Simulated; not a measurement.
Tetragonal I4/mmm La3Ni2O7: pressure series

Start from La₃Ni₂O₇ (space group I4/mmm, No. 139; a = 3.843 Å, c = 20.331 Å; non-magnetic; the bilayer Ruddlesden–Popper structure with untilted octahedra, known from high pressure; at ambient pressure the compound is usually orthorhombic, with tilted octahedra, which this symmetry rules out).

Cell and atoms are relaxed at each pressure.

Computed with Kohn–Sham DFT with the PBE functional, run with PAW and 420 eV plane waves, no spin-orbit coupling.

Notes on the quantities. enthalpy: H = E + PV relative to the base's energy.

```
change                 enthalpy  lattice parameter a
----------------  -------------  -------------------
base                          –              3.843 Å
pressure 0.3 GPa  +0.02 eV/atom              3.840 Å
pressure 0.7 GPa  +0.05 eV/atom              3.837 Å
pressure 1.5 GPa  +0.12 eV/atom              3.832 Å
pressure 3 GPa    +0.23 eV/atom              3.821 Å
```

Load acts through the strain it causes; cell and atoms are relaxed under it. Whether these cells are dynamically stable was not tested. Starting moments died away, wholly or in part, for the base; another magnetic solution may exist. No Hubbard U is applied and the magnetic state is the run's own (La3Ni2O7 not spin-polarised; La3Ni2O7 non-magnetic); other magnetic orders, which need larger cells, were not tried and can change the gap. All final runs are without spin polarisation. An odd electron count without spin: La3Ni2O7.
